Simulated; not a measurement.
Amorphous Zr$_{20}$O$_{43}$La$_{2}$

A CHGNet melt-quench gave the starting glass, which DFT then relaxed. O atoms were pushed apart under 1.9 Å during the dynamics, to hinder bonds among them. The hot cell started wider than the set density and was brought back towards it in steps. It is the lowest in DFT energy of 2 quenches. It is a model cell: composition and starting density were chosen by hand, and all elements were melted together. No dispersion term was used.

Methods: PBE, scalar-relativistic without spin-orbit coupling; r2SCAN, scalar-relativistic without spin-orbit coupling; HSE06, scalar-relativistic without spin-orbit coupling. Geometry, pressure, stress and energy are those of the PBE run. Its sampling: a 2×2×2 Γ-centred mesh; Fermi-Dirac width 0.02 eV; no spin polarisation. Other functionals are single points at the zone centre (r2SCAN at 500 eV; exact exchange cut at the cell's faces), free to take moments where seeds were set. At PBE the levels at the filled edge of the gap are localised (band-tail or defect states).

```json
{
  "number_of_atoms_in_the_cell": "65",
  "Density (volume relaxed, without dispersion)": "5.42 g/cm³",
  "volume_per_atom": "13.15 Å³",
  "Pressure on a 2×2×2 Γ-centred mesh": "-0.1 kbar",
  "Largest force and stress component on that mesh (the relaxation ran on the zone centre alone)": "0.09 eV/Å and 0.0 GPa",
  "Energy relative to monoclinic ZrO2 + hexagonal La2O3 (lowest mix at this level among the phases computed, not always the ambient ones)": "119 meV/atom",
  "Level gap on a 2×2×2 Γ-centred mesh (PBE)": "3.64 eV",
  "Level gap at the zone centre (PBE)": "3.71 eV",
  "Level gap at the zone centre (r2SCAN)": "4.17 eV",
  "Level gap at the zone centre (HSE06)": "5.24 eV"
}
```

Cut-offs for bonds: Zr-Zr 3.41 Å, Zr-O 2.76 Å, Zr-La 3.69 Å, O-O 1.58 Å, O-La 3.00 Å, La-La 3.96 Å. Two cations that share two anions don't count as bonded, nor two that share one unless they lie closer than Zr-Zr 3.32 Å, Zr-La 3.58 Å, La-La 3.85 Å.

Mean coordination of Zr by anions: 6.55 (10 with 6, 9 with 7, 1 with 8)
Mean coordination of O: 3.40 (26 with 3, 17 with 4)
Mean coordination of La by anions: 7.50 (1 with 7, 1 with 8)
Mean Zr-O bond: 2.171 Å (spread 0.131 Å, 131 counted)
Mean O-La bond: 2.545 Å (spread 0.141 Å, 15 counted)

Its density started from a set value of 5.43 g/cm³. The quench (nominally 300 K/ps over its main leg) was far faster than any real one, so the model tends to hold more defects than a real film. Values belong to this one cell and scatter from quench to quench. Volume and shape were free in the relaxation.
